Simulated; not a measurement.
Surface: beta-cristobalite SiO2(111) with single silanols, 2x2 cell, lowest Si atoms H-capped and held; cell 10.3 x 10.3 Å at 60°; in-plane lattice constant set by hand; about 7 Å thick over the host's atoms, 24 atoms held. Method: PBE-D3(BJ) (plane waves to 420 eV, PAW). k mesh 1 x 1 x 1. The slab states were run without spin polarisation. Results hold for this slab, coverage and mesh. Energies are static: no zero-point or thermal part. Each state was relaxed from one prepared geometry.

End state of this step: HCl opens a further Si-O bond of the cation that holds three Cl. Atoms near the product:

```csv
atom,x (Å),y (Å),z (Å)
Si(12),7.528,4.040,10.996
O(16),4.922,6.547,7.552
O(29),6.234,4.357,6.970
O(35),9.459,6.868,7.300
O(36),7.404,1.921,7.624
O(41),8.892,4.281,7.009
O(48),9.872,-0.394,9.179
H(49),9.575,0.494,9.427
O(52),2.459,3.885,9.294
H(53),2.598,4.733,9.738
H(55),5.316,0.373,9.603
Cl(a0),7.523,5.864,10.124
Cl(c0),7.566,4.224,13.022
H(c1),6.203,3.415,7.233
Cl(d0),5.831,3.027,10.468
H(d1),7.936,4.530,6.922
Cl(e0),9.197,3.010,10.414
H(e1),8.154,2.545,7.494
```

Q: What energy does it take to move SiCl4 into the gas, one a cell, with the surface relaxed behind it, and what are its closest contacts before it leaves?

A: 0.44 eV. Its closest contacts to the rest of the cell: Cl(e0)...H(49) 2.73 Å, Cl(d0)...H(55) 2.84 Å, Cl(e0)...H(e1) 3.14 Å.

The cristobalite slab is an idealised model of a hydroxylated silica surface, not a relaxed bulk phase.
